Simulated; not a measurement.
Phonon-limited resistivity of AgZn (Pm-3m) against temperature in μΩ·cm, PBEsol, DFPT electron-phonon coupling, linearised Boltzmann equation run with an electronic-structure code, harmonic crystal at a fixed cell.

```tsv
T	ρ
50 K	0.57
77 K	1.12
100 K	1.59
150 K	2.6
200 K	3.5
250 K	4.5
273 K	___
300 K	5.4
350 K	___
400 K	___
500 K	9.1
```

**Question.** Fill in the missing entries.

**Answer.** 
- 273 K, ρ: 4.9
- 350 K, ρ: 6.3
- 400 K, ρ: 7.3

A metal at this level (no band gap). Only scattering by harmonic phonons is included (no impurities, grain boundaries, electron-electron scattering or thermal expansion). Spin-orbit coupling is left out. Halving the electron mesh (28x28x28) moves the resistivity by up to 7 %. Smearing 0.20 eV; phonons on a 5x5x5 q mesh, which this run doesn't test and which matters most at low temperature.

Formula and space group known from diffraction (Crystallography Open Database), not checked to be the room-temperature form: AgZn (Pm-3m).
